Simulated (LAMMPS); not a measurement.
Consider a symmetric tilt boundary about [1-10] in Si (diamond structure), boundary plane (111) of one grain on (-1-11) of the other (0 K).

Level of theory: classical force field (static), pair style tersoff/mod, file Si.tersoff.mod, run in LAMMPS.

- boundary energy (lowest found): 0.000 J/m²
- excess volume: 0.00 Å
- Σ: 3
- rotation about the axis: 109.5 °
- disorientation (full cubic symmetry): 60.00 °
- largest excess energy of an atom: 5.7e-7 eV
- lattice constant at 0 K: 5.429 Å
- cost: around 40 core-seconds (rough)

Potential: file Si.tersoff.mod of the LAMMPS distribution; its header cites Kumagai, Izumi, Hara and Sakai, Comp Mat Sci, 39, 457 (2007).
